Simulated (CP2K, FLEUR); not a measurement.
A FLEUR input for a self-consistent single point of Ti (P1, 3 atoms in the cell) (DFT, LDA (Perdew-Zunger), all-electron FLAPW (FLEUR), scalar-relativistic valence):

Input of the input generator:

```
Ti
&input film=f /
4.5673697411 0.0000000601 0.0000000000
-2.2836849226 3.9554581942 0.0000000000
0.0000000000 0.0000000000 2.8262400000
1.8897261246
1.0 1.0 1.0

3
22 0.0017900000 0.0084260000 0.0266460000
22 0.3197200000 0.6516700000 0.4942980000
22 0.6784900000 0.3399040000 0.4790560000

&comp jspins=1 /
&exco xctyp='pz' /
&kpt div1=5 div2=5 div3=7 /
&end /
```

```xml
<?xml version="1.0" encoding="UTF-8" standalone="no"?>
<fleurInput fleurInputVersion="0.39">
   <comment>
      Ti                                                                                                  
   </comment>
   <calculationSetup>
      <cutoffs Kmax="3.5" Gmax="14.0" GmaxXC="14.0" numbands="0"/>
      <scfLoop itmax="60" minDistance="0.00001" maxIterBroyd="15" imix="Anderson" alpha="0.05" precondParam="0.0" spinf="2.0"/>
      <coreElectrons ctail="T" frcor="F" kcrel="0" coretail_lmax="0"/>
      <xcFunctional name="pz" relativisticCorrections="F"/>
      <magnetism jspins="1"/>
      <soc l_soc="F" theta="0.0" phi="0.0" spav="F"/>
      <expertModes spex="0" secvar="F"/>
      <geometryOptimization l_f="T" forcealpha="1.0" forcemix="BFGS" epsdisp="0.00001" epsforce="0.00001"/>
      <ldaU l_linMix="F" mixParam="0.05" spinf="1.0"/>
   </calculationSetup>
   <cell>
      <bzIntegration valenceElectrons="36.0" mode="hist" fermiSmearingEnergy="0.00499791">
         <kPointListSelection listName="default-1"/>
         <!-- k-points included here -->
         <xi:include xmlns:xi="http://www.w3.org/2001/XInclude" href="kpts.xml"> </xi:include>
      </bzIntegration>
      <!-- symmetry operations included here -->
      <xi:include xmlns:xi="http://www.w3.org/2001/XInclude" href="sym.xml"> </xi:include>
      <bulkLattice scale="1.0">
         <bravaisMatrix>
            <row-1>    8.6310779204642092     0.0000001135725401     0.0000000000000000</row-1>
            <row-2>   -4.3155390585923490     7.4747326843428805     0.0000000000000000</row-2>
            <row-3>    0.0000000000000000     0.0000000000000000     5.3408195623895036</row-3>
         </bravaisMatrix>
      </bulkLattice>
   </cell>
   <atomSpecies>
      <species name="Titanium (Ti)" element="Ti" atomicNumber="22">
         <mtSphere radius="2.24" gridPoints="773" logIncrement="0.016"/>
         <atomicCutoffs lmax="8" lnonsphr="6"/>
         <electronConfig flipSpins="F">
            <coreConfig>(1s1/2) (2s1/2) (2p1/2) (2p3/2)</coreConfig>
            <valenceConfig>(3s1/2) (3p1/2) (3p3/2) (4s1/2) (3d3/2) (3d5/2)</valenceConfig>
            <stateOccupation state="(3d3/2)" spinUp="0.4" spinDown="0.4"/>
            <stateOccupation state="(3d5/2)" spinUp="0.6" spinDown="0.6"/>
         </electronConfig>
         <energyParameters s="4" p="4" d="3" f="4"/>
         <lo type="SCLO" l="0" n="3" eDeriv="0"/>
         <lo type="SCLO" l="1" n="3" eDeriv="0"/>
      </species>
   </atomSpecies>
   <atomGroups>
      <atomGroup species="Titanium (Ti)">
         <relPos label="                   1">.0017900000 .0084260000 .0266460000</relPos>
         <force calculate="T" relaxXYZ="TTT"/>
      </atomGroup>
      <atomGroup species="Titanium (Ti)">
         <relPos label="                   2">.3197200000 -.3483300000 .4942980000</relPos>
         <force calculate="T" relaxXYZ="TTT"/>
      </atomGroup>
      <atomGroup species="Titanium (Ti)">
         <relPos label="                   3">-.3215100000 .3399040000 .4790560000</relPos>
         <force calculate="T" relaxXYZ="TTT"/>
      </atomGroup>
   </atomGroups>
   <output dos="F" band="F" slice="F">
      <checks vchk="F" cdinf="F"/>
      <bandDOS minEnergy="-.5*Htr" maxEnergy="0.5*Htr" sigma="0.015" storeEVData="T"/>
      <vacuumDOS vacdos="F" integ="F" star="F" nstars="0" locx1="0.0" locy1="0.0" locx2="0.0" locy2="0.0" nstm="0" tworkf="0.0"/>
      <unfoldingBand unfoldBand="F" supercellX="1" supercellY="1" supercellZ="1"/>
      <plotting iplot="0" polar="F">
         <plot TwoD="T" vec1="  1.0  0.0  0.0" vec2="  0.0  1.0  0.0" vec3="  0.0  0.0  1.0" zero="  0.0  0.0  0.0" file="plot"/>
      </plotting>
      <chargeDensitySlicing numkpt="0" minEigenval="0.0" maxEigenval="0.0" nnne="0" pallst="F"/>
      <specialOutput eonly="F"/>
      <magneticCircularDichroism mcd="F" energyLo="-10.0" energyUp="0.0"/>
   </output>
  <!-- We include the file relax.xml here to enable relaxations (see documentation) -->
  <xi:include xmlns:xi="http://www.w3.org/2001/XInclude" href="relax.xml"> <xi:fallback/> </xi:include>
</fleurInput>
```

### Question
Write the same calculation as an input for CP2K.

### Answer
One input that does it (others would too):

```
&GLOBAL
  PROJECT bulk
  RUN_TYPE ENERGY_FORCE
  PRINT_LEVEL LOW
&END GLOBAL
&FORCE_EVAL
  METHOD Quickstep
  STRESS_TENSOR ANALYTICAL
  &DFT
    BASIS_SET_FILE_NAME BASIS_MOLOPT
    POTENTIAL_FILE_NAME GTH_POTENTIALS
    &QS
      METHOD GPW
      EPS_DEFAULT 1E-10
    &END QS
    &MGRID
      CUTOFF 600
      REL_CUTOFF 60
      NGRIDS 5
    &END MGRID
    &SCF
      SCF_GUESS ATOMIC
      EPS_SCF 1E-6
      MAX_SCF 100
      ADDED_MOS 7
      &DIAGONALIZATION
        ALGORITHM STANDARD
      &END DIAGONALIZATION
      &MIXING
        METHOD BROYDEN_MIXING
        ALPHA 0.2
        NBUFFER 10
        BETA 1.5
      &END MIXING
      &SMEAR ON
        METHOD FERMI_DIRAC
        ELECTRONIC_TEMPERATURE [K] 1578.21
      &END SMEAR
    &END SCF
    &KPOINTS
      SCHEME MONKHORST-PACK 5 5 7
    &END KPOINTS
    &XC
      &XC_FUNCTIONAL PADE
      &END XC_FUNCTIONAL
    &END XC
    &PRINT
      &MO
        EIGENVALUES T
        OCCUPATION_NUMBERS T
        NDIGITS 8
        FILENAME mo
        &EACH
          QS_SCF 0
        &END EACH
        ADD_LAST NUMERIC
      &END MO
      &MULLIKEN OFF
      &END MULLIKEN
    &END PRINT
  &END DFT
  &SUBSYS
    &CELL
      A 4.56737000 0.00000000 0.00000000
      B -2.28368500 3.95545800 0.00000000
      C 0.00000000 0.00000000 2.82624000
      PERIODIC XYZ
    &END CELL
    &COORD
      SCALED
      Ti       0.00179000     0.00842600     0.02664600
      Ti       0.31972000     0.65167000     0.49429800
      Ti       0.67849000     0.33990400     0.47905600
    &END COORD
    &KIND Ti
      BASIS_SET DZVP-MOLOPT-SR-GTH
      POTENTIAL GTH-PADE-q12
    &END KIND
  &END SUBSYS
  &PRINT
    &FORCES ON
    &END FORCES
    &STRESS_TENSOR ON
    &END STRESS_TENSOR
  &END PRINT
&END FORCE_EVAL
```

Basis settings and potentials, where a program has them, do not carry over. This input uses DFT LDA (Pade form), GPW, DZVP-MOLOPT-SR-GTH basis, GTH-PADE potentials (GTH_POTENTIALS). LDA parametrisations can differ slightly between programs.

The starting cell comes from a database of computed structures (which also holds hypothetical and non-ambient phases and stackings), without a prior relaxation at this level. Its atoms were displaced at random from the sites of space group no. 191.
